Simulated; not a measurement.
The parent structure is Sc in the hcp (Mg type) structure (space group P6_3/mmc, No. 194; a = 3.318 Å, c = 5.186 Å; relaxed with 0.1 eV smearing). Axes: x lies along a and z along c of the hexagonal cell.

Method: PBE (PAW; 420 eV plane waves; no spin-orbit coupling).

Before the change:

| Item | Value |
|---|---|
| Band gap | zero |

One thing is altered: a pure shear with ε_xz = ε_zx = 0.0200; the atoms relax in the strained cell.

### Question
Estimate the effect on the energy relative to the base.

### Answer
The energy rises by 3.7 meV/atom.

### Question
What does the calculation give for the stress after the change?

### Answer
The stress (xx, yy, zz, yz, xz, xy; compression positive) comes out as (0.0, 0.0, 0.1, 0.0, -1.2, 0.0) GPa.

### Question
Estimate the effect on the band gap.

### Answer
The band gap stays zero.

Whether these cells are dynamically stable was not tested. All final runs are without spin polarisation.
